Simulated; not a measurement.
# Effect of uniaxial stress, 5 GPa tension along x on BeSe

Start from BeSe in the zinc blende structure (space group F-43m, No. 216; a = 5.1620 Å). Axes: x, y, z lie along the cube axes.

One thing is altered: uniaxial stress, 5 GPa tension along x; all other stress components relax to zero.

Computed with r2SCAN (PAW; 500 eV plane waves; without spin-orbit coupling). k-mesh 11×11×11 (Γ-centred); smearing 0.05 eV (Fermi–Dirac).

The volume per atom grows by 0.38 Å³, from 17.19 Å³ to 17.57 Å³ and the space group goes from F-43m (No. 216) to I-4m2 (No. 119). The shortest interatomic distance goes up by 0.018 Å to 2.253 Å and the energy goes up by 12 meV/atom. The band gap decreases by 0.19 eV (3.12 eV → 2.93 eV) and the gap character is indirect, Γ → X. The smallest direct gap decreases by 0.303 eV (5.04 eV → 4.73 eV) and the electron mass goes from 0.84 mₑ along k, 0.27 mₑ across (at X) to 0.82 mₑ along k, 0.28 mₑ across (at X). The valence-band top at Γ (three highest levels, from the VBM) becomes 0.00, 0.00, -0.34 eV (base: 0.00, 0.00, 0.00 eV) and the valley order (the lowest conduction-band minima on the path, energy above the VBM, named in the base's zone) goes from X along ⟨100⟩ 3.12 eV to X along [001] 2.93 eV; X along [100] 3.33 eV. The strain response (xx, yy, zz) comes out as (+4.55, −1.14, −1.14) % and the secant Young's modulus along x amounts to 110 GPa. The mean lateral Poisson ratio is 0.25.

Cost of the whole job for the changed cell (relaxation, final SCF and bands): around 70 core-seconds (rough).

Effective masses come from finite differences of ±0.01 Å⁻¹. Along k means along the line from Γ to the band edge. Beyond what the load breaks, stability against distortions was not tested. k-point labels follow each cell's own Brillouin zone.
